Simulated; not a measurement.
**PbO, response to strain**

Consider PbO (space group P4/nmm, No. 129; a = 4.034 Å, c = 4.994 Å; layered, stacked along the Cartesian z axis).

Strains are applied to the cell and any free atomic positions relax.

Computed with PBE-D3(BJ) (plane waves to 420 eV, PAW, scalar-relativistic without spin-orbit coupling).

Notes on the quantities. band gap: an upper bound: an edge found on the path is not a true extremum; the base alone; pressure: mean of the normal stresses, compression positive.

```json
[
 {"case": "base", "band gap": "1.27 eV", "pressure": "0.01 GPa", "largest internal atomic displacement": "–", "shortest interatomic distance": "2.341 Å"},
 {"case": "isotropic strain +1.20 %", "band gap": "1.44 eV", "pressure": "-1.22 GPa", "largest internal atomic displacement": "0.030 Å", "shortest interatomic distance": "2.354 Å"},
 {"case": "isotropic strain +1.80 %", "band gap": "1.52 eV", "pressure": "-1.75 GPa", "largest internal atomic displacement": "0.045 Å", "shortest interatomic distance": "2.360 Å"},
 {"case": "isotropic strain +2.40 %", "band gap": "1.59 eV", "pressure": "-2.21 GPa", "largest internal atomic displacement": "0.060 Å", "shortest interatomic distance": "2.367 Å"},
 {"case": "isotropic strain +3.00 %", "band gap": "1.65 eV", "pressure": "-2.63 GPa", "largest internal atomic displacement": "0.076 Å", "shortest interatomic distance": "2.373 Å"}
]
```

With Pb present, leaving out spin-orbit coupling can change the band edges. No phonon test of stability was made. The program warned that a D3 coordination switch lies within reach, so dispersion energies are less smooth here.

The program is an electronic-structure code.
